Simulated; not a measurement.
## NiS (space group R3m, No. 160; non-magnetic)

```cif
data_Ni3S3
_chemical_formula_sum 'Ni3 S3'
_space_group_name_H-M_alt 'P 1'
_space_group_IT_number 1
_cell_length_a 5.52806
_cell_length_b 5.52806
_cell_length_c 5.52806
_cell_angle_alpha 116.598
_cell_angle_beta 116.598
_cell_angle_gamma 116.598
loop_
_space_group_symop_operation_xyz
  'x, y, z'
loop_
_atom_site_label
_atom_site_type_symbol
_atom_site_fract_x
_atom_site_fract_y
_atom_site_fract_z
_atom_site_occupancy
Ni1 Ni 0.66160 0.39701 0.39701 1
Ni2 Ni 0.39701 0.66160 0.39701 1
Ni3 Ni 0.39701 0.39701 0.66160 1
S1 S 0.78187 0.11897 0.11897 1
S2 S 0.11897 0.78187 0.11897 1
S3 S 0.11897 0.11897 0.78187 1
```

The values are results of plane-wave PAW DFT at the PBEsol level (unnamed code 420 eV), without spin-orbit coupling, not measurements. k-mesh 14×14×14 (Γ-centred); smearing 0.05 eV (Fermi–Dirac).

The volume per atom is 13.18 Å³ and the density comes out as 5.72 g/cm³. The band gap comes out as zero and the total energy is -3345.403 eV/atom (σ→0; compares only within this code and set-up).

No phonon test of stability was made. Starting moments died away, wholly or in part, for the base; another magnetic solution may exist. The final runs are not spin-polarised.
